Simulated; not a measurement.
**5 layers of PtS2, started at parallel, shifted by (2/3,1/3) (PtS2 octahedral (1T); facing S atop S, which symmetry holds and which is mostly a maximum against sliding)**

All values below come from PBE+D3(BJ) (plane waves to 420 eV, PAW). Spin–orbit coupling is left out; PBE gaps are too small against experiment. Its k-point mesh 9×9×1, Fermi–Dirac width 0.01 eV. A dipole correction is on.

- gap between facing atomic planes = 3.49, 3.48, 3.48, 3.49 Å
- step of the vacuum level across the stack (top less bottom) = 0.00 eV
- PBE gap over the mesh and listed points off it = 1.21 eV, indirect (lowest direct gap 1.27 eV)
- valence and conduction edges under the vacuum level of the lower face = 5.96 and 4.76 eV

```
CELL_PARAMETERS angstrom
      3.54132     0.00000     0.00000
     -1.77066     3.06688     0.00000
      0.00000     0.00000    42.70000
ATOMIC_POSITIONS crystal
  S  0.66667 0.33333 0.19179
  Pt 0.00000 0.00000 0.22088
  S  0.33333 0.66667 0.24988
  S  0.33333 0.66667 0.33154
  Pt 0.66667 0.33333 0.36055
  S  0.00000 0.00000 0.38955
  S  0.00000 0.00000 0.47100
  Pt 0.33333 0.66667 0.50000
  S  0.66667 0.33333 0.52900
  S  0.66667 0.33333 0.61045
  Pt 0.00000 0.00000 0.63945
  S  0.33333 0.66667 0.66846
  S  0.33333 0.66667 0.75012
  Pt 0.66667 0.33333 0.77912
  S  0.00000 0.00000 0.80821
```
